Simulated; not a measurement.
# HgTe, alloy series

The parent structure is HgTe in the zinc blende structure (space group F-43m, No. 216).

```
CELL_PARAMETERS angstrom
      0.00000     3.32533     3.32533
      3.32533     0.00000     3.32533
      3.32533     3.32533     0.00000
ATOMIC_POSITIONS crystal
  Te 0.75000 0.75000 0.75000
  Hg 0.00000 0.00000 0.00000
```

The other end (x = 1) is AuTe in the zinc blende structure (space group F-43m, No. 216; a hypothetical phase, not in the database extracts checked): 30.89 Å³/atom, gap zero; this end may not be an ambient phase.

Au replaces a fraction x of Hg; each row is one arrangement (x, atoms in the cell, starting space group or random), fully relaxed.

Method: PBE/PAW, no SOC.

Notes on the quantities. mixing energy: to 0.01 eV only: unlike meshes or grids; against an end that may be hypothetical.

| change | mixing energy | shortest interatomic distance |
|---|---|---|
| base | – | 2.880 Å |
| x(Au) = 0.25, 8 atoms, Amm2 | +0.01 eV/atom | 2.731 Å |
| x(Au) = 0.25, 8 atoms, I-42m | +0.02 eV/atom | 2.732 Å |
| x(Au) = 0.333, 6 atoms, Imm2 | +0.02 eV/atom | 2.720 Å |
| x(Au) = 0.5, 8 atoms, P-4m2 | +0.01 eV/atom | 2.715 Å |
| x(Au) = 0.667, 6 atoms, P3m1 | +0.02 eV/atom | 2.717 Å |

Each cell is one ordered arrangement of few atoms, which overstates ordering effects compared with a random alloy. Spin-orbit coupling, missing from the scalar runs, can matter with Hg and Te. Whether these cells are dynamically stable was not tested. All final runs are without spin polarisation. An odd electron count without spin: Hg3AuTe4, AuTe and Hg2AuTe3. The zero or small gap of HgTe can change with the level of theory.
